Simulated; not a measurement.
Fermi-surface figures of metals: double-hcp Re (P6_3/mmc, four atoms a cell) under several functionals (unnamed code without spin-orbit coupling). The PBE cell:

Space group P6₃/mmc (No. 194); a = 2.776 Å, b = 2.776 Å, c = 8.961 Å, α = 90.00°, β = 90.00°, γ = 120.00°

| atom | site | symmetry | x | y | z |
|---|---|---|---|---|---|
| Re | 2a | -3m. | 0.0000 | 0.0000 | 0.0000 |
| Re | 2c | -6m2 | 0.3333 | 0.6667 | 0.2500 |

```csv
Functional,cell relaxed with,volume (Å³/atom),density of states at the Fermi level per atom,Drude plasma energy,root-mean-square Fermi velocity
PBE,PBE,14.95,0.72 states/eV,6.6 eV,5.9 ×10⁵ m/s
PBEsol,PBEsol,14.55,0.69 states/eV,6.7 eV,6.1 ×10⁵ m/s
r2SCAN,PBEsol,14.55,?,?,?
```

Given the cheaper levels, estimate the r2SCAN row.


- r2SCAN, density of states at the Fermi level per atom: 0.67 states/eV
- r2SCAN, Drude plasma energy: 6.8 eV
- r2SCAN, root-mean-square Fermi velocity: 6.2 ×10⁵ m/s

For the density of states at the Fermi level per atom, PBE gives 0.72 states/eV and r2SCAN 0.67 states/eV: PBE lies 8 % above, no more than the two runs' mesh errors together.

Metals at this level; values at 300 K, both spins, means over directions. As a rough test of the mesh, the Fermi surface's area from every second k point differs by up to 8 %. Spin-orbit coupling is left out.

This double-hcp stacking is not the form of Re stable at room temperature and pressure. That is hcp, which has the same space group but two atoms a cell.
